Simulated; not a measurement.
Starting geometry of a relaxation of a model of amorphous Si₂₄O₄₈Ta, as a machine-learned potential (CHGNet) left it. It is a model cell: composition and starting density were chosen by hand, and all elements were melted together. Formal charges leave 5 electrons over.

```yaml
crystal:
  lattice:
    - [10.32696, 0.00000, 0.00000]
    - [0.00000, 10.32696, 0.00000]
    - [0.00000, 0.00000, 10.32696]
  atoms:
    - { symbol: Si, position: [0.71191, 0.30330, 0.41748] }
    - { symbol: Si, position: [0.36378, 0.69976, 0.27488] }
    - { symbol: Si, position: [0.51749, 0.16843, 0.96462] }
    - { symbol: Si, position: [0.16297, 0.20536, 0.11841] }
    - { symbol: Si, position: [0.65527, 0.51226, 0.63728] }
    - { symbol: Si, position: [0.27932, 0.86644, 0.49186] }
    - { symbol: Si, position: [0.20272, 0.86623, 0.87497] }
    - { symbol: Si, position: [0.51495, 0.16692, 0.27066] }
    - { symbol: Si, position: [0.26279, 0.23516, 0.84345] }
    - { symbol: Si, position: [0.42857, 0.84048, 0.85276] }
    - { symbol: Si, position: [0.01812, 0.73114, 0.55511] }
    - { symbol: Si, position: [0.00722, 0.31065, 0.33106] }
    - { symbol: Si, position: [0.70578, 0.02337, 0.42046] }
    - { symbol: Si, position: [0.53670, 0.65421, 0.05400] }
    - { symbol: Si, position: [0.18761, 0.93326, 0.23183] }
    - { symbol: Si, position: [0.96462, 0.97062, 0.71847] }
    - { symbol: Si, position: [0.06774, 0.22314, 0.60954] }
    - { symbol: Si, position: [0.19149, 0.47200, 0.20099] }
    - { symbol: Si, position: [0.06476, 0.60624, 0.95696] }
    - { symbol: Si, position: [0.47412, 0.42961, 0.86806] }
    - { symbol: Si, position: [0.94550, 0.48266, 0.70987] }
    - { symbol: Si, position: [0.91220, 0.85237, 0.30350] }
    - { symbol: Si, position: [0.80592, 0.73542, 0.06077] }
    - { symbol: Si, position: [0.70900, 0.95619, 0.86521] }
    - { symbol: O, position: [0.49403, 0.79086, 0.98866] }
    - { symbol: O, position: [0.15423, 0.22084, 0.96005] }
    - { symbol: O, position: [0.46241, 0.53618, 0.98342] }
    - { symbol: O, position: [0.95840, 0.74512, 0.40984] }
    - { symbol: O, position: [0.62452, 0.65576, 0.57668] }
    - { symbol: O, position: [0.48186, 0.16437, 0.11618] }
    - { symbol: O, position: [0.79031, 0.50969, 0.71906] }
    - { symbol: O, position: [0.19754, 0.21321, 0.70114] }
    - { symbol: O, position: [0.28720, 0.56357, 0.28645] }
    - { symbol: O, position: [0.41890, 0.72486, 0.74114] }
    - { symbol: O, position: [0.08452, 0.96084, 0.82197] }
    - { symbol: O, position: [0.50174, 0.66965, 0.20796] }
    - { symbol: O, position: [0.08986, 0.25557, 0.45561] }
    - { symbol: O, position: [0.99994, 0.08070, 0.61204] }
    - { symbol: O, position: [0.84948, 0.97931, 0.37198] }
    - { symbol: O, position: [0.27852, 0.80765, 0.19528] }
    - { symbol: O, position: [0.94400, 0.66964, 0.03379] }
    - { symbol: O, position: [0.77681, 0.85332, 0.96097] }
    - { symbol: O, position: [0.69173, 0.62831, 0.04402] }
    - { symbol: O, position: [0.25297, 0.32741, 0.17187] }
    - { symbol: O, position: [0.61159, 0.29358, 0.29519] }
    - { symbol: O, position: [0.94069, 0.82873, 0.65207] }
    - { symbol: O, position: [0.63800, 0.07094, 0.94262] }
    - { symbol: O, position: [0.06289, 0.45338, 0.29050] }
    - { symbol: O, position: [0.02764, 0.21630, 0.20283] }
    - { symbol: O, position: [0.37866, 0.93810, 0.58803] }
    - { symbol: O, position: [0.82454, 0.01502, 0.77740] }
    - { symbol: O, position: [0.21680, 0.96283, 0.38493] }
    - { symbol: O, position: [0.80441, 0.78822, 0.20902] }
    - { symbol: O, position: [0.22236, 0.06091, 0.14744] }
    - { symbol: O, position: [0.53673, 0.47804, 0.73340] }
    - { symbol: O, position: [0.85631, 0.33294, 0.36386] }
    - { symbol: O, position: [0.17077, 0.77243, 0.55420] }
    - { symbol: O, position: [0.03552, 0.89669, 0.21472] }
    - { symbol: O, position: [0.56577, 0.31183, 0.92064] }
    - { symbol: O, position: [0.14512, 0.71776, 0.88155] }
    - { symbol: O, position: [0.38861, 0.76275, 0.42173] }
    - { symbol: O, position: [0.15849, 0.53765, 0.06247] }
    - { symbol: O, position: [0.65139, 0.91729, 0.52267] }
    - { symbol: O, position: [0.32616, 0.38008, 0.84244] }
    - { symbol: O, position: [0.97040, 0.33354, 0.66719] }
    - { symbol: O, position: [0.71686, 0.16343, 0.49356] }
    - { symbol: O, position: [0.00680, 0.58197, 0.60262] }
    - { symbol: O, position: [0.58686, 0.89196, 0.77842] }
    - { symbol: O, position: [0.38554, 0.13552, 0.87745] }
    - { symbol: O, position: [0.01145, 0.50280, 0.85123] }
    - { symbol: O, position: [0.66323, 0.41342, 0.51637] }
    - { symbol: O, position: [0.60539, 0.03569, 0.29780] }
    - { symbol: Ta, position: [0.52619, 0.80987, 0.60369] }
```

Method: PBE, scalar-relativistic without spin-orbit coupling (plane waves to 420 eV, PAW). Sampling: the zone centre alone; Fermi-Dirac width 0.02 eV; collinear spin, started from a total moment of 1 μB (at the end a net moment of 1.0 μB). The cell is held.

Neighbours within Si-Si 2.60 Å, Si-O 1.90 Å, Si-Ta 2.78 Å, O-O 1.58 Å, O-Ta 2.60 Å, Ta-Ta 3.12 Å count as bonded. Two cations that share two anions don't count as bonded, nor two that share one unless they lie closer than Si-Si 2.38 Å, Si-Ta 2.71 Å, Ta-Ta 3.04 Å.

Problem. What does the relaxation do?

Solution. The energy falls by 27 meV/atom in 18 steps, and the largest force component goes from 1.98 to 0.020 eV/Å. Self-consistency was reached. Stress components of up to 2.2 GPa stay. Mean coordination at one set of cut-offs (metal atoms count anions alone where O, N, F or Cl are present): Si 3.92 to 3.88, O 2.04 to 2.00, Ta 6.00 to 5.00. A later run seeded with moments kept them.

Problem. Which 6 atoms move most, and how (Å, apart from the cell's own change and a common shift)?

Solution. 
```
atom     dx     dy     dz
----  -----  -----  -----
Si7   -0.51   0.08   0.60
O68    0.64  -0.18  -0.20
Si10  -0.51  -0.20   0.15
O51    0.23   0.21   0.20
O63   -0.11  -0.12  -0.30
Ta73   0.23   0.02   0.19
```
